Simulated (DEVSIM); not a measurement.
**Schottky contact on n-type In0.49Ga0.51P**

System: Schottky contact on n-type In0.49Ga0.51P, at 300 K.

```csv
layer (left to right),material,thickness (μm),Nd (cm⁻³),τn (s),τp (s)
1,In0.49Ga0.51P,6.80,2.4e16,5.1e-10,5.1e-10
```

Left contact: Schottky, work function 5.43 eV, emission velocity 2.9e6 cm/s. Right contact: ohmic. Voltage is applied to the left contact. Recombination: SRH at mid-gap, radiative, Auger. Mobility is constant in doping.

This is a model device: material constants are rounded textbook-type values typed into the input, and sizes, dopings and lifetimes were drawn at random. Values at 300 K.

| parameter | In0.49Ga0.51P |
|---|---|
| gap (eV) | 1.89 |
| affinity (eV) | 4 |
| permittivity | 11.8 |
| Nc (cm⁻³) | 9e17 |
| Nv (cm⁻³) | 1.3e19 |
| μn (cm²/Vs) | 1500 |
| μp (cm²/Vs) | 80 |
| B (cm³/s) | 1e-10 |
| Cn (cm⁶/s) | 3e-30 |
| Cp (cm⁶/s) | 3e-30 |

DEVSIM, 1D drift-diffusion, Boltzmann statistics, complete ionisation; no tunnelling, impact ionisation, image-force lowering or self-heating. Metal contacts follow the ideal Schottky-Mott rule: no Fermi-level pinning, no interface dipoles.

| Quantity | Result |
|---|---|
| Potential step across the device at zero bias | 1.336 V |
| Largest field in the device at zero bias | 98000 V/cm |
| Dark forward voltage at 1 A/cm² | 1.097 V |
| Dark forward voltage at 100 A/cm² | 1.231 V |

Dark reverse current:

```
V (V)   J (A/cm²)
------  ---------
-0.40    -3.7e-13
-1.00    -7.8e-13
-2.00    -1.3e-12
-3.00    -1.8e-12
-4.00    -2.2e-12
-6.00    -2.9e-12
-8.00    -3.5e-12
-10.00   -4.0e-12
-13.00   -4.7e-12
-16.00   -5.4e-12
-20.00   -6.2e-12
```

Dark forward current:

(V (V), J (A/cm²)): (0.05, 1.4e-13); (0.15, 1.4e-12); (0.20, 3.9e-12); (0.30, 2.8e-11); (0.35, 7.6e-11); (0.45, 5.6e-10); (0.50, 1.6e-9); (0.60, 1.5e-8); (0.70, 3.0e-7); (0.75, 1.7e-6); (0.85, 7.4e-5); (0.90, 0.00051); (1.00, 0.024); (1.10, 1.1); (1.15, 7.5); (1.25, 170); (1.30, 400); (1.40, 1000); (1.45, 1400); (1.55, 2100)
